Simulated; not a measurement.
Base system: SiS2 (space group Ibam, No. 72; a = 6.366 Å, b = 11.113 Å, c = 5.593 Å; made of chains). Axes: x, y, z lie along a, b, c of the conventional cell.

Calculations: PBE (PAW; 420 eV plane waves; no spin-orbit coupling).

For the base:

- Smallest direct gap: 3.42 eV
- Band gap: 3.10 eV

The change: the cell is compressed by 2.60 % along y with no lateral relaxation; the atoms relax in the strained cell.

Task: Estimate the effect on the stress.

Result: The stress (xx, yy, zz, yz, xz, xy; compression positive) is (0.02, 0.05, 0.01, 0.00, 0.00, 0.00) GPa.

Task: Predict the new smallest direct gap.

Result: The smallest direct gap falls by 0.048 eV (3.42 eV → 3.38 eV).

Task: Predict the new energy relative to the base.

Result: The energy is nearly the same.

Task: Predict the new band gap.

Result: The band gap falls by 0.02 eV (3.10 eV → 3.08 eV).

No phonon test of stability was made. No dispersion term is included, so the relaxed base cell holds the chains much too far apart. The very small stress and energy change come from this loose packing and shouldn't be taken for those of real SiS2.
